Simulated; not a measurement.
Consider Ca in the fcc (Cu type) structure (space group Fm-3m, No. 225; a = 5.568 Å).

The other end (x = 1) is Mg in the fcc (Cu type) structure (space group Fm-3m, No. 225; a model cell, its experimental status unchecked): 22.73 Å³/atom, gap zero; this end may not be an ambient phase.

All numbers come from r2SCAN, no spin-orbit coupling.

Before the change:

```
Property                        Result
-----------------------------  -------
Shortest interatomic distance  3.937 Å
```

The change: a fraction x = 0.667 of the Ca sites is given to Mg, ordered in a cell of 3 atoms (starting symmetry I4/mmm) and fully relaxed.

Starting cell:

```yaml
crystal:
  lattice:
    - [0.00000, -2.45369, -2.45369]
    - [0.00000, -2.45369, 2.45369]
    - [-7.36108, 2.45369, 0.00000]
  atoms:
    - { symbol: Mg, position: [0.00000, 0.00000, 0.00000] }
    - { symbol: Mg, position: [0.33333, 0.33333, 0.66667] }
    - { symbol: Ca, position: [0.66667, 0.66667, 0.33333] }
```

Predict the new mixing energy and shortest interatomic distance.

The mixing energy is -0.07 eV/atom (to 0.01 eV only: unlike meshes or grids) (against an end that may be hypothetical); the shortest interatomic distance falls by 0.852 Å to 3.085 Å.

Each cell is one ordered arrangement of few atoms, which overstates ordering effects compared with a random alloy. Whether these cells are dynamically stable was not tested. Under x(Mg) = 0.667, 3 atoms, I4/mmm the cell changed shape so far that it is another structure. This is not the structure that Mg has at room temperature and ambient pressure.
